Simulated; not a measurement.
Defect migration in Zn(GaSe2)2 (I-4): Se vacancy, charge state +2. Level of theory: PBE, PAW (plane waves to 420 eV).

Settings: 56 host sites, the relaxed PBE lattice, the Γ point alone, smearing 0.01 eV, spin-restricted, no image-charge correction. No zero-point or tunnelling terms. The charge state is imposed; whether it is stable for some Fermi level was not computed. Forms of the defect that were not tried may lie lower.

Barriers: single points on a 2×2×2 k-point mesh shifted by half a step at the bands' geometries (they differ from the bands' own by up to 0.27 eV, and are uncertain by about as much).

Relaxed starting cell (atoms counted from 1):

```xyz
55
Lattice="11.2577 0.0000 0.0000 0.0000 11.2577 0.0000 0.0000 0.0000 11.0672" Properties=species:S:1:pos:R:3 pbc="T T T"
Zn     2.8180     2.8246    -0.0225
Zn     2.7870     8.3740    -0.0631
Zn     8.4006     2.8088     0.0577
Zn     8.4435     8.4216     0.0027
Ga     2.5040    -0.3718     2.3542
Ga     2.8198     5.6516     2.7440
Ga     8.4370     0.0179     2.7588
Ga     8.4328     5.6089     2.7544
Ga    -0.0844    -0.0194    -0.0574
Ga    -0.0300     5.6498     0.0055
Ga     5.6387     0.0149    -0.0278
Ga     5.6161     5.5997     0.0392
Se     4.2783     7.1336     4.0253
Se     9.8763     1.5265     4.0415
Se     9.9003     7.1118     4.0236
Se     4.2737     4.1399     1.5017
Se     4.3377     9.7400     1.4277
Se     9.9333     4.1776     1.4668
Se     9.9120     9.8154     1.4672
Se     1.3433     4.1426     4.0498
Se     1.3950     9.8366     4.1630
Se     6.9679     4.1283     4.0488
Se     7.0179     9.7346     4.0551
Se     1.2926     1.4322     1.4282
Se     1.3152     7.0872     1.4694
Se     6.8843     1.4437     1.5140
Se     6.9537     7.0620     1.4664
Zn    -0.0570     0.1055     5.5464
Zn    -0.0548     5.6764     5.5334
Zn     6.0566    -0.3299     5.8961
Zn     5.7037     5.7043     5.4692
Ga    -0.0866     2.8476     8.3742
Ga     0.0002     8.4462     8.2940
Ga     5.6196     2.7968     8.3802
Ga     5.6374     8.4023     8.3442
Ga     2.4902     3.2905     5.9279
Ga     2.8736     8.4116     5.5327
Ga     8.4536     2.8658     5.5086
Ga     8.4950     8.4102     5.5237
Se     1.4129     4.2997     9.6248
Se     1.4343     9.9375     9.5932
Se     7.0639     4.2926     9.6379
Se     7.0744     9.9159     9.6096
Se     1.4761     1.4407     7.0444
Se     1.4906     7.0078     6.9752
Se     7.1787     1.4430     7.0574
Se     7.1447     7.0007     7.0054
Se     4.1442     1.3002     9.5905
Se     4.1761     6.9005     9.5985
Se     9.7219     1.3233     9.5989
Se     9.8057     6.9630     9.5863
Se     4.2511     4.3694     7.0495
Se     4.1673     9.8892     7.0187
Se     9.7483     4.2961     7.0051
Se     9.7900     9.8964     6.9730
```
Cell charge +2.

End state 1 differs by these moves (Å; atoms that move under 0.08 Å are left out):

```tsv
atom	element	Δx	Δy	Δz
1	Zn	0.33	0.43	-0.34
2	Zn	-0.07	0.02	0.05
3	Zn	-0.03	0.09	0.01
5	Ga	0.69	0.07	0.83
9	Ga	-0.38	-0.29	-0.33
12	Ga	0.05	0.09	-0.03
14	Se	0.06	-0.06	-0.01
16	Se	0.07	0.08	-0.02
17	Se	-0.10	0.11	-0.05
21	Se	-0.01	-0.09	-0.06
24	Se	3.05	0.10	2.68
28	Zn	0.05	-0.09	0.01
29	Zn	0.07	-0.08	-0.05
30	Zn	-0.35	0.31	-0.30
31	Zn	-0.05	-0.06	0.06
32	Ga	0.11	-0.03	-0.15
33	Ga	-0.03	-0.08	-0.06
34	Ga	0.06	0.04	-0.12
36	Ga	0.32	-0.45	-0.36
37	Ga	-0.03	-0.04	0.06
40	Se	-0.03	0.08	-0.08
44	Se	0.05	-0.10	-0.03
45	Se	0.01	-0.09	0.03
46	Se	0.00	-0.07	-0.05
49	Se	0.01	0.09	0.03
50	Se	-0.01	0.12	-0.05
52	Se	-0.09	-0.10	-0.06
```

### Question
What is the computed forward and backward barriers to end state 1 (PBE, PAW)?

### Answer
forward 1.28 eV, backward 1.28 eV; at the saddle point atom 24 has neighbours Ga at 2.30, Ga at 2.95; Zn at 2.57 Å. The saddle point's order was not checked.

End state 2 differs by these moves (Å; atoms that move under 0.08 Å are left out):

| atom | element | Δx | Δy | Δz |
|---|---|---|---|---|
| 2 | Zn | 0.01 | 0.10 | 0.00 |
| 5 | Ga | 0.28 | 0.37 | 0.33 |
| 9 | Ga | 0.09 | 0.00 | 0.08 |
| 16 | Se | 0.02 | 0.07 | -0.06 |
| 17 | Se | -0.05 | 0.07 | 0.00 |
| 20 | Se | 0.09 | 0.00 | -0.03 |
| 21 | Se | 0.04 | -0.14 | -0.16 |
| 28 | Zn | -0.28 | -0.54 | -0.38 |
| 29 | Zn | 0.15 | 0.00 | -0.01 |
| 30 | Zn | -0.36 | 0.25 | -0.30 |
| 32 | Ga | -0.29 | 0.27 | 0.34 |
| 36 | Ga | 0.79 | -0.16 | -0.79 |
| 38 | Ga | -0.05 | -0.12 | 0.02 |
| 39 | Ga | -0.09 | -0.03 | 0.02 |
| 44 | Se | 2.89 | -0.07 | -3.03 |
| 46 | Se | -0.05 | -0.10 | -0.02 |
| 52 | Se | -0.12 | -0.09 | -0.03 |
| 54 | Se | 0.08 | -0.07 | -0.10 |
| 55 | Se | -0.06 | -0.04 | 0.04 |

### Question
Predict the forward and backward barriers to end state 2 from PBE, PAW.

### Answer
forward 1.18 eV, backward 1.18 eV; at the saddle point atom 44 has neighbours Ga at 2.29; Zn at 2.49 Å. The saddle point's order was not checked.

End state 3 differs by these moves (Å; atoms that move under 0.08 Å are left out):

```csv
atom,element,Δx,Δy,Δz
1,Zn,-0.08,0.01,0.08
2,Zn,0.00,0.06,0.06
4,Zn,-0.01,0.06,-0.06
5,Ga,0.26,0.35,0.37
8,Ga,0.04,0.10,-0.06
12,Ga,-0.01,0.10,0.02
13,Se,-0.02,-0.05,0.07
14,Se,0.12,-0.16,-0.03
17,Se,-0.06,0.06,0.03
21,Se,-0.03,-0.10,-0.10
22,Se,0.10,0.02,-0.03
27,Se,-0.01,0.09,0.00
28,Zn,0.13,-0.19,0.05
29,Zn,0.10,0.00,0.00
30,Zn,-0.76,-0.11,-0.73
32,Ga,0.10,-0.05,-0.05
34,Ga,-0.37,0.32,0.33
36,Ga,0.29,-0.54,-0.39
37,Ga,-0.10,-0.03,0.01
38,Ga,0.46,0.26,-0.37
43,Se,-0.01,0.08,-0.06
44,Se,0.02,-0.10,0.00
46,Se,-2.92,0.01,-3.01
52,Se,-0.05,-0.14,-0.15
```

### Question
What is the computed forward and backward barriers to end state 3 (PBE, PAW)?

### Answer
forward 1.35 eV, backward 1.35 eV; at the saddle point atom 46 has neighbours Ga at 2.42; Zn at 2.33 Å. The saddle point's order was not checked.

End state 4 differs by these moves (Å; atoms that move under 0.08 Å are left out):

| atom | element | Δx | Δy | Δz |
|---|---|---|---|---|
| 2 | Zn | 0.04 | 0.13 | 0.00 |
| 5 | Ga | 0.29 | 0.34 | 0.39 |
| 6 | Ga | 0.29 | 0.34 | -0.39 |
| 9 | Ga | 0.08 | 0.04 | 0.10 |
| 12 | Ga | 0.08 | 0.04 | -0.10 |
| 13 | Se | -0.06 | -0.09 | 0.14 |
| 16 | Se | 0.05 | 0.05 | -0.07 |
| 20 | Se | 2.93 | -2.66 | 0.00 |
| 21 | Se | -0.06 | -0.09 | -0.14 |
| 24 | Se | 0.05 | 0.05 | 0.07 |
| 28 | Zn | -0.03 | -0.19 | -0.08 |
| 29 | Zn | -0.39 | 0.27 | 0.36 |
| 30 | Zn | -0.39 | 0.27 | -0.36 |
| 31 | Zn | -0.03 | -0.19 | 0.08 |
| 32 | Ga | 0.08 | -0.02 | 0.01 |
| 34 | Ga | 0.08 | -0.02 | -0.01 |
| 36 | Ga | 0.63 | -0.96 | 0.00 |
| 37 | Ga | -0.14 | 0.06 | 0.00 |
| 38 | Ga | -0.04 | -0.11 | 0.00 |
| 39 | Ga | -0.12 | 0.06 | 0.00 |
| 42 | Se | 0.08 | 0.01 | -0.04 |
| 44 | Se | -0.12 | -0.19 | 0.01 |
| 46 | Se | -0.06 | -0.12 | -0.05 |
| 50 | Se | 0.08 | 0.01 | 0.04 |
| 52 | Se | -0.12 | -0.19 | -0.01 |
| 54 | Se | -0.06 | -0.12 | 0.05 |

### Question
Estimate the forward and backward barriers to end state 4 that PBE, PAW returns for this input.

### Answer
forward 1.27 eV, backward 1.27 eV; at the saddle point atom 20 has neighbours Ga at 2.31, Ga at 2.73, Ga at 2.85 Å. The saddle point's order was not checked.
